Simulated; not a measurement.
For SrO2 (I4/mmm, No. 139; structure not from a measured cell), r²SCAN (PAW) gives:

- equilibrium lattice constant a: 3.538 Å
- c axis length: 6.673 Å

Question: What does HSE06 (plane waves, PAW) give for the same quantities?

Answer: 
- lattice constant a: 3.538 Å (hardly moves)
- lattice parameter c: 6.698 Å (goes up by 0.4 %)

Changes are worked out from the printed values.

Unless a cell is named, each level is at its own relaxed cell (r²SCAN 13.92, HSE06 13.97 Å³/atom).

Caveats: the relaxation could not lower the start's symmetry, so the cell can be a saddle point above a distorted one (r²SCAN, HSE06). The program's density-functional and Hartree–Fock values are scalar-relativistic unless marked +SOC, with PAW data made under PBE.
